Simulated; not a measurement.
**InP: 3 layers**

The parent structure is InP in the zinc blende structure (space group F-43m, No. 216; a = 5.960 Å). Axes: x, y, z lie along the cube axes.

The change: a free-standing slab of 3 layers (6 atoms, 2 a layer) is cut normal to [110], with 15 Å of vacuum and the in-plane cell held at bulk.

Level of theory: PBE, PAW, 420 eV (without spin-orbit coupling), earlier PAW set. Settings: 8×6×1 k-points, 0.05 eV Fermi–Dirac smearing, for the changed cell.

| quantity | base | changed | shift |
|---|---|---|---|
| layer's space group (with vacuum) | – | Pmm2 (No. 25) | – |
| shortest interatomic distance | 2.581 Å | 2.541 Å | -0.040 Å |
| band gap | 0.44 eV | 0.74 eV | +0.30 eV |
| gap character | – | indirect, Γ → X | – |
| smallest direct gap | 0.44 eV | 1.15 eV | +0.71 eV |
| valence-band top at Γ (three highest levels, from the VBM) | 0.00, 0.00, 0.00 eV | 0.00, -0.50, -0.70 eV | – |
| excess energy per area of both faces (slab less bulk energy over the cell's area: twice a surface energy) | – | 1.26 J/m² | – |
| thickness between the outermost nuclei | – | 4.66 Å | – |

Final structure:

```yaml
crystal:
  lattice:
    - [4.21421, 0.00000, 0.00000]
    - [0.00000, 5.95980, 0.00000]
    - [0.00000, 0.00000, 19.21421]
  atoms:
    - { symbol: P, position: [0.75000, 0.50288, 0.37874] }
    - { symbol: In, position: [0.25000, 0.28463, 0.40842] }
    - { symbol: P, position: [0.25000, 0.96640, 0.50000] }
    - { symbol: In, position: [0.75000, 0.70859, 0.50000] }
    - { symbol: P, position: [0.75000, 0.50288, 0.62126] }
    - { symbol: In, position: [0.25000, 0.28463, 0.59158] }
```

Slab and bulk use different k-meshes, which limits the precision of the excess energy. Stability against distortions was not tested. Labels are those of the standard path for the cell's own space group.
